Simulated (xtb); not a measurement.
xtb 6.7.1, GFN2-xTB: Ba(OMe)(k2OAc)(dme) (C[O][Ba]12([O]C(C)=[O]->1)<-[O](C)CC[O]->2C), 29 atoms. The geometry is a generated start, not checked to be a minimum at this level.

```yaml
run_flags: --grad
method: GFN2-xTB
"--acc": 1 (default)
"--etemp (K)": 300 (default)
basis_functions: 74
valence_electrons: 76
```

```xyz
29

Ba     0.0787     0.8363     0.2032
O      0.7330    -0.3202    -1.4550
C      1.4670    -0.6038    -2.5843
H      1.5076     0.2490    -3.2804
H      2.5047    -0.8855    -2.3432
H      1.0182    -1.4513    -3.1305
C      1.6719     4.1023     2.1348
C      1.1222     2.8833     1.4006
O      1.5094     1.7556     1.7608
O      0.3133     3.0801     0.4743
H      0.9151     4.8792     2.1666
H      1.9870     3.8213     3.1342
H      2.5301     4.4706     1.5785
C      1.1218    -2.0592     1.3179
O     -0.1481    -1.4489     1.2382
C     -0.9784    -2.0991     0.3004
C     -2.3241    -1.3925     0.2972
O     -2.2771    -0.1221    -0.3126
C     -2.4163    -0.1709    -1.7210
H      1.7090    -1.4783     2.0265
H      1.6133    -2.0442     0.3406
H      1.0320    -3.0946     1.6688
H     -1.1110    -3.1529     0.5812
H     -0.5183    -2.0323    -0.6900
H     -2.6187    -1.2164     1.3377
H     -3.0801    -2.0190    -0.1924
H     -1.5566    -0.6520    -2.1887
H     -2.4681     0.8600    -2.0646
H     -3.3374    -0.6946    -1.9988
```

One run each on 1 thread. Values of broydamp tried: 0.02, 0.05, 0.1, 0.2, 0.4 (default), 0.6, 0.8, 1.

Q: Which value of broydamp needs the fewest SCC iterations, and what happens away from it?

A: Fewest SCC iterations: 0.4 (default) with 15. The count rises to 33 at 0.02. All converge to one solution.

```json
[
 {"broydamp": "0.02", "SCC iterations": "33", "end": "same solution"},
 {"broydamp": "0.05", "SCC iterations": "28", "end": "same solution"},
 {"broydamp": "0.1", "SCC iterations": "21", "end": "same solution"},
 {"broydamp": "0.2", "SCC iterations": "18", "end": "same solution"},
 {"broydamp": "0.4 (default)", "SCC iterations": "15", "end": "same solution"},
 {"broydamp": "0.6", "SCC iterations": "19", "end": "same solution"},
 {"broydamp": "0.8", "SCC iterations": "22", "end": "same solution"},
 {"broydamp": "1", "SCC iterations": "25", "end": "same solution"}
]
```
